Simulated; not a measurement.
Starting geometry of a relaxation of a model of amorphous Si₁₂Sb₁₂Te₃₆, as a machine-learned potential (CHGNet) left it. It is a model cell: composition and starting density were chosen by hand, and all elements were melted together.

```xyz
60
Lattice="12.5969 0.0000 0.0000 0.0000 12.5969 0.0000 0.0000 0.0000 12.5969" Properties=species:S:1:pos:R:3 pbc="T T T"
Si     3.0782     1.1016    10.9206
Si     9.5257     3.8171     7.3729
Si     4.2464     8.3422     7.4802
Si     4.4919    10.2432    11.2983
Si     0.4320    11.3226    11.0700
Si     9.8440     3.1799     5.1379
Si     3.0732    12.1013     1.6394
Si     1.1960     2.4615    11.2560
Si     5.2484     1.4298    11.7683
Si     0.8696     5.8522     1.1991
Si     5.0719     0.7561     1.4523
Si     2.6095    11.5808    11.9562
Sb     2.4069     6.3714     7.7339
Sb    10.3998     0.3095     2.6926
Sb     1.7006     1.0486     3.2490
Sb     3.4927     7.0914     3.0991
Sb     9.3962     3.8303    10.8923
Sb    10.0989     9.5672     6.2182
Sb     7.6051     4.0717     2.0518
Sb     2.9184    10.6098     7.7079
Sb     5.8366     2.4797     7.8500
Sb     7.2794     8.9847     3.1494
Sb     8.2606     7.5165     9.4870
Sb     0.3523     9.7953     3.4319
Te    12.1851     0.8944     9.9635
Te     7.3936     5.2337     7.6591
Te     9.1217     1.9074     0.5422
Te     8.7124     1.7739     8.6743
Te    10.0646     5.1457     3.5186
Te     4.0634     4.4231     6.5220
Te     1.2726     7.4589     5.2188
Te    11.9050     4.5343     8.0723
Te     9.3166     9.2287    11.5956
Te     0.8313     9.3832     9.4884
Te     0.2021     2.2084     0.9857
Te     2.9571     1.0573     8.3560
Te    11.5255     5.4834    12.1736
Te    11.9043     1.5977     5.0682
Te     0.2894    10.8605     6.2687
Te    10.7672     7.1198     7.7868
Te     4.2022     2.5201     3.0911
Te     8.8432    11.8641     4.9167
Te     3.4009    10.2484     3.3498
Te     6.2045     6.1954     3.7484
Te     7.0431    11.8243     2.0514
Te    10.2171     8.4543     3.3323
Te     0.6937     5.0019     3.6026
Te     6.2294    11.9663    10.5621
Te     1.2302     8.3501     0.9726
Te     9.2416    10.3656     8.9770
Te     7.5601     2.2545     4.4562
Te     5.4786     9.0384     0.7136
Te     6.1732     3.6471    10.9905
Te     7.9473     6.0078    12.3594
Te     3.3472     5.2844     0.7858
Te     6.2993     8.7215     5.9944
Te     5.0242     7.9846     9.9140
Te    11.4169    11.1595     0.4749
Te     2.0006     4.6731    10.1879
Te     5.0403    12.4373     6.6271
```

These are PBE-D3(BJ), scalar-relativistic without spin-orbit coupling, PAW (unnamed code default set, large-core Te) (plane waves to 420 eV) values and carry that method's errors. Sampling: one k-point at (1/4, 1/4, 1/4); Fermi-Dirac width 0.05 eV; no spin polarisation. The cell may change its volume and shape.

Neighbours within Si-Si 2.64 Å, Si-Sb 3.08 Å, Si-Te 3.04 Å, Sb-Sb 3.34 Å, Sb-Te 3.26 Å, Te-Te 3.31 Å count as bonded.

Q: What does the relaxation do?

A: The energy falls by 145 meV/atom in 47 steps, and the largest force component goes from 0.86 to 0.025 eV/Å. The calculation finished and met its thresholds. The volume changes by -8.5 %, to 1829.6 Å³ (the energy change holds a step of up to some meV/atom where a fresh plane-wave basis is taken at the new cell). Stress components of up to 0.0 GPa stay. Mean coordination at one set of cut-offs (metal atoms count anions alone where O, N, F or Cl are present): Si 4.00 to 4.25, Sb 4.67 to 4.42, Te 2.67 to 2.83.

Q: Which 6 atoms move most, and how (Å, apart from the cell's own change and a common shift)?

A: 
| atom | dx | dy | dz |
|---|---|---|---|
| Sb18 | 1.85 | 0.47 | 0.79 |
| Te33 | 1.03 | -1.24 | -0.75 |
| Te39 | 1.03 | 1.20 | 0.38 |
| Te40 | -0.42 | 0.05 | -1.51 |
| Te56 | 0.68 | 1.33 | 0.35 |
| Sb24 | -0.90 | 1.03 | -0.45 |
